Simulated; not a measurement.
```
CELL_PARAMETERS angstrom
      3.27948     0.00000     0.00000
     -1.63974     2.84012     0.00000
      0.00000     0.00000    10.60490
ATOMIC_POSITIONS crystal
  Ga 0.33333 0.66667 0.01218
  N  0.33333 0.66667 0.18559
  Zn 0.66667 0.33333 0.24364
  O  0.66667 0.33333 0.44135
  Zn 0.33333 0.66667 0.49051
  O  0.33333 0.66667 0.68894
  Zn 0.66667 0.33333 0.73635
  O  0.66667 0.33333 0.93743
```

All values below come from PBE (plane waves to 420 eV, PAW). Scalar-relativistic, without spin–orbit coupling; PBE gaps are too small against experiment. Its k-point mesh 9×9×3, Fermi–Dirac width 0.01 eV.

Problem. This cell holds two materials in layers. Name them, and give its gap.

Solution. A (0001) superlattice of 1 layers of GaN and 3 of ZnO (both in the wurtzite type), in-plane lattice that of ZnO; the cell holds Ga1N1Zn3O3.
strain of bulk GaN held on this lattice, in plane and along the normal: +1.91 %, then -0.85 %
PBE gap of the superlattice over the mesh and listed points off it: closed (a metal); at Γ a conduction-type level spread over both materials (7.47 eV) lies below the top valence level, mostly on N (8.91 eV, same energy zero)
